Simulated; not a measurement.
**The (100) surface of tetragonal CuAl2 in its 1x1 cell (cut with top plane 2 Al, bottom plane 2 Al), outermost plane spacing 1.11 Å in the ideal cut, with 4 Al a cell over the bulk's ratio**

Calculation: PBE (plane waves to 420 eV, PAW).

Set-up: 22 atoms, Al16Cu6, 10.2 Å thick at the start (thin: gaps and levels are the slab's own); mesh 8x6x1; 0.1 eV smearing; dipole correction on; all atoms relaxed; start symmetry kept, larger cells not searched; no spin, no spin-orbit, no U.

```json
{
  "work_function_of_the_top_face": "4.41 eV",
  "energy_released_by_relaxation": "0.18 eV",
  "cost": "very roughly 9 core-minutes"
}
```
